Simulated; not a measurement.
The reference is HfO2 (space group P4_2/nmc, No. 137; a = 3.605 Å, c = 5.265 Å). Axes: x, y, z lie along a, b, c of the conventional cell.

One thing is altered: the cell is compressed by 3.20 % along y with no lateral relaxation, atoms relaxed at fixed cell.

Levels (PAW, earlier PAW set): PBE (420 eV, scalar-relativistic without spin-orbit coupling); PBE+SOC (600 eV, with spin-orbit coupling).

The geometry is relaxed with PBE.

| Property | Result |
|---|---|
| PBE lowest conduction level above the VBM at special points | Γ 4.60 eV; Y 4.97 eV; T 5.07 eV; X 5.24 eV |
| PBE electron mass | 0.88 mₑ along x, 0.78 mₑ along y, 1.0 mₑ along z (at Γ) |
| PBE smallest direct gap | 4.66 eV |

With PBE+SOC at the same geometry, the lowest conduction level above the VBM at special points goes from Γ 4.60 eV; Y 4.97 eV; T 5.07 eV; X 5.24 eV to Γ 4.61 eV; Y 4.96 eV; T 5.03 eV; X 5.23 eV; the electron mass changes from 0.88 mₑ along x, 0.78 mₑ along y, 1.0 mₑ along z (at Γ) to 0.90 mₑ along x, 0.80 mₑ along y, 1.1 mₑ along z (at Γ); the smallest direct gap stays essentially unchanged (4.66 eV against 4.67 eV).

Single points use the geometry relaxed with PBE. Differences between runs with and without spin-orbit coupling are approximate. Spin-orbit coupling, missing from the scalar runs, can matter with Hf. The cells carry an imposed strain or load. Masses are band curvatures over ±0.01 Å⁻¹ around the edge. Stability against distortions was not tested. This is not the structure that HfO2 has at room temperature and ambient pressure. k-point labels follow the strained cell's own Brillouin zone, where X lies along the compressed y axis and Y along x.
